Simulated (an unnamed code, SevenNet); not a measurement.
Volume per atom of TeO2 (P2₁2₁2₁, No. 19): levels of theory against measurement

Reference value: 15.13 Å³/atom (measured, 296 K, copied from a table, unchecked, not corrected to a static lattice; as tabulated in doi:10.1107/S2414314617017576).

Task: Put these levels in order of the volume per atom that they give for TeO2 (P2₁2₁2₁, No. 19), smallest first: LDA (unnamed code), SevenNet-l3i5, revPBE (unnamed code).

Result: LDA (13.97 Å³/atom), SevenNet-l3i5 (16.76 Å³/atom), revPBE (19.03 Å³/atom)

Differences against the reference: SevenNet-l3i5 +10.8 %, LDA -7.7 %, revPBE +26 %.

The measured value isn't corrected to a static lattice, so vibrations enter the comparison. A static lattice is as a rule a little smaller than the measured one.  revPBE: the cell is over a tenth larger than the published one: the level's own overestimate first of all, though another phase or state, or a fault of the published cell, is possible. The unnamed code's density-functional and Hartree–Fock values are scalar-relativistic unless marked +SOC, with PAW data made under PBE.

Machine-learned potentials (SevenNet-l3i5) are trained on DFT data: a solid inside that data is no test of them.

Differences are worked out from the printed values.
